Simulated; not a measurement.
**Ni_Ga in wurtzite GaN**

Computed with PBE, PAW (plane waves to 420 eV). The supercell holds 96 host sites (3×2×2 repeats of a cell of 8 atoms), with a 2×2×2 shifted k-point sampling for the final energies. Site at the start: the Ga site. Energies of charged states are corrected for periodic images (point charge plus alignment at distant sites). Dielectric constants: PBE linear response of the host. Host gap at this level: 1.71 eV. Finite-size and sampling errors can reach tenths of an eV here. The semilocal functional narrows the gap, so deep levels can fall outside it. Spin–orbit coupling is left out, and no Hubbard U is applied to the open shells. Each state is the lowest found from its start.

Formation energies E_f are given with the Fermi level at the valence-band maximum. Chemical conditions: Ga-rich (Δμ(Ga) = 0.00 eV, Δμ(Ni) = -1.01 eV, bounded by Ga3Ni2 (P-3m1); only phases computed here count, gases as isolated molecules at 0 K). Reference phases: Ga: alpha gallium, Ni: fcc Ni, ferromagnetic.

Charges with a result: +1, 0, −1, −2. Others weren't obtained, and one of them could lie lower, also by skipping a charge.

```json
[
 {"charge": "+1†", "moment (μB)": "2.0", "largest move off a lattice site (Å)": "0.05", "image correction with alignment (eV)": "0.13", "E_f, Ga-rich (eV)": "–", "above the lowest spin state (eV)": "0.00"},
 {"charge": "+1†", "moment (μB)": "not spin-polarised", "largest move off a lattice site (Å)": "0.06", "image correction with alignment (eV)": "0.14", "E_f, Ga-rich (eV)": "–", "above the lowest spin state (eV)": "0.45"},
 {"charge": "0", "moment (μB)": "3.0", "largest move off a lattice site (Å)": "0.01", "image correction with alignment (eV)": "0.00", "E_f, Ga-rich (eV)": "4.14", "above the lowest spin state (eV)": "0.00"},
 {"charge": "0", "moment (μB)": "3.0", "largest move off a lattice site (Å)": "0.01", "image correction with alignment (eV)": "0.00", "E_f, Ga-rich (eV)": "4.14", "above the lowest spin state (eV)": "0.00"},
 {"charge": "−1", "moment (μB)": "2.0", "largest move off a lattice site (Å)": "0.12", "image correction with alignment (eV)": "0.17", "E_f, Ga-rich (eV)": "5.65", "above the lowest spin state (eV)": "0.00"},
 {"charge": "−1†", "moment (μB)": "not spin-polarised", "largest move off a lattice site (Å)": "0.05", "image correction with alignment (eV)": "0.17", "E_f, Ga-rich (eV)": "–", "above the lowest spin state (eV)": "0.76"},
 {"charge": "−2†", "moment (μB)": "1.0", "largest move off a lattice site (Å)": "0.19", "image correction with alignment (eV)": "0.65", "E_f, Ga-rich (eV)": "–", "above the lowest spin state (eV)": "0.00"}
]
```

† Not settled in this cell, so no level is given: charge +1: a level filled in part, carriers not clearly localised, level within 0.1 eV of a band edge or past it; charge −2: level within 0.1 eV of a band edge or past it.

Starting moments that weren't kept: charge +1 began with 4 μB and ended with 2.0; charge 0 began with 1 μB and ended with 3.0.

Transition levels above the valence-band maximum: ε(0/−1) = 1.51 eV. With a charge missing or unsettled, these needn't be thermodynamic levels.

Flagged in the runs: a host whose relaxation on this sampling wasn't shown to rest.
